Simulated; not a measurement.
The parent structure is a 16-atom supercell of PtGe (space group Pnma, No. 62; a = 5.8187 Å, b = 3.7571 Å, c = 6.1752 Å) at its relaxed geometry.

Method: Kohn–Sham DFT with the PBE functional, run with PAW and 420 eV plane waves, no spin-orbit coupling.

For the base:

The distance from the defect site to the one Pt atom closest to it in the perfect cell is 2.51 Å. The pressure is 0.1 GPa.

Modification: one Ge atom is removed, atoms relaxed at fixed cell, starting from a slightly rattled geometry.

What does the calculation give for the distance from the defect site to that same Pt atom, largest displacement of a host atom from its site in the perfect cell and pressure after the change?

The distance from the defect site to that Pt atom goes up by 0.02 Å (2.51 Å → 2.53 Å); the largest displacement of a host atom from its site in the perfect cell amounts to 0.08 Å; the pressure drops by 4.43 GPa, from 0.1 GPa to -4.4 GPa.

The cell is small, so the values are those of an ordered compound at a high defect concentration; dilute-limit values will differ. All final runs are without spin polarisation. The defect cell is not spin-polarised.
